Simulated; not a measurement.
**HfSiO4 (I4_1/amd): the defect H on the O site (H_O)**

Calculation: PBE, PAW (plane waves to 420 eV). The supercell holds 96 host sites (√2×√2×2 of the conventional tetragonal cell), with a 2×2×2 shifted k-point sampling for the final energies. Site at the start: the O site. Charged cells carry a point-charge image correction with potential alignment at far atoms. Dielectric constants: PBE linear response of the host. Host gap at this level: 5.31 eV. A cell of this size leaves errors of a few tenths of an eV. PBE underestimates the host's gap, which shifts levels and can delocalise carriers. Spin–orbit coupling is left out, which matters for these heavy elements. Each state is the lowest found from its start.

Formation energies E_f are given with the Fermi level at the valence-band maximum. Chemical conditions: O-rich (Δμ(O) = 0.00 eV, Δμ(H) = -1.25 eV, bounded by monoclinic HfO2, H2O molecule; only phases computed here count, gases as isolated molecules at 0 K). Reference phases: H: H2 molecule in a box, O: O2 molecule in a box.

Charges from +1 to −1 were run; one beyond them could lie lower near a band edge.

| charge | moment (μB) | largest move off a lattice site (Å) | image correction with alignment (eV) | E_f, O-rich (eV) |
|---|---|---|---|---|
| +1 | not spin-polarised | 0.24 | 0.07 | 3.45 |
| 0† | 1.0 | 0.39 | 0.00 | 8.01 |
| −1 | not spin-polarised | 1.10 | 0.17 | 11.87 |

† Not settled in this cell, so no level is given: charge 0: carriers not clearly localised.

Flagged in the runs: a host whose relaxation on this sampling wasn't shown to rest, a strain field that reaches the edge of the cell.

All states together cost around 4 core-hours (rough).
